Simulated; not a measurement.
```
CELL_PARAMETERS angstrom
      2.50882     0.00000     0.00000
     -1.25441     2.17270     0.00000
      0.00000     0.00000    27.28300
ATOMIC_POSITIONS crystal
  B  0.33333 0.66667 0.33022
  N  0.66667 0.33333 0.32978
  Cu 0.66667 0.33333 0.44274
  Cu 0.33333 0.66667 0.51884
  Cu 0.00000 0.00000 0.59448
  Cu 0.66667 0.33333 0.67095
```

Computed with PBE+D3(BJ) (plane waves to 420 eV, PAW). Spin–orbit coupling is left out. Its k-point mesh 21×21×1, Fermi–Dirac width 0.05 eV. A dipole correction is on.

**Question.** Name the layers and their stacking, and give its binding and band alignment.

**Answer.** Cu-slab (1×1) on hBN (1×1), started at antiparallel, shifted by (2/3,1/3) (facing Cu atop N, held by symmetry; layers strained to one cell); the local minimum reached from a spacing of 3.1 Å, and another start can end elsewhere.
```
Item                                                                                                                       Value
--------------------------------------------------------------------------------------------------------------  ----------------
step of the vacuum level across the stack (top less bottom)                                                             +1.04 eV
in-plane strain of Cu-slab against the same thin slab relaxed alone                                                       +0.8 %
interaction energy of the frozen layers                                                                             -34.0 meV/Å²
interaction energy without the D3 term at this geometry                                                              +5.8 meV/Å²
work functions of the lower and upper faces                                                                     3.84 and 4.88 eV
electron and hole barriers of hBN, by shifting the isolated sheet's edges rigidly with the potential inside it  2.57 and 2.10 eV
work function of the free Cu-slab face                                                                                   4.88 eV
electron barrier by the Schottky–Mott rule, from the layers frozen as in the stack                                       3.78 eV
```
